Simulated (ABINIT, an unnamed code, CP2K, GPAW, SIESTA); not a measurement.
One structure in several programs: AlN (P6_3mc, 4 atoms in the cell)

Band-structure calculation.

```xyz
4
Lattice="3.0932 0.0000 0.0000 -1.5466 2.6788 0.0000 0.0000 0.0000 4.9603" Properties=species:S:1:pos:R:3 pbc="T T T"
Al     1.5466     0.8929     2.4766
Al     0.0000     1.7859     4.9567
N      1.5466     0.8929     4.3686
N      0.0000     1.7859     1.8884
```

Shared settings, as the unnamed code writes them: kpoints.mp_grid.grid = 6 6 4; scf.occupations.method = fermi_dirac; scf.occupations.width = 0.02 eV. Potentials and cutoffs stand in the table.

| code | model | gap along the path (eV) | smallest direct gap (eV) | cutoff |
|---|---|---|---|---|
| ABINIT | PBE, norm-conserving pseudopotentials (PseudoDojo nc-sr-05 PBE standard) | 4.35 | 4.35 | 42 Ha |
| CP2K | PBE, GPW, DZVP-MOLOPT-SR-GTH basis, GTH-PBE potentials (GTH_POTENTIALS) | 4.48 | 4.48 | grid 400 Ry |
| unnamed code | PBE, default PAW files | 4.35 | 4.35 | default |
| GPAW | PBE, GPAW PAW datasets PBE (gpaw-data 1.0.1) | 4.37 | 4.37 | 900 eV |
| SIESTA | GGA PBE, numerical atomic orbitals DZP, PseudoDojo PBE standard norm-conserving potentials (rewritten from UPF to PSML) | 4.48 | 4.48 | grid 300 Ry |

The spread over the programs that give each value: gap along the path within 0.13 eV; smallest direct gap within 0.13 eV.

CP2K and SIESTA use small atom-centred bases, whose incompleteness enters pressures, forces and empty levels differently from a plane-wave cutoff.

The starting cell comes from a database of computed structures (which also holds hypothetical and non-ambient phases and stackings), without a prior relaxation at this level. Its lattice was rescaled by a random factor within 2.5 % of one.

Left out of this page: Quantum ESPRESSO, Elk and FLEUR (not drawn, or without a comparable value).

Keys are those of the unnamed code.
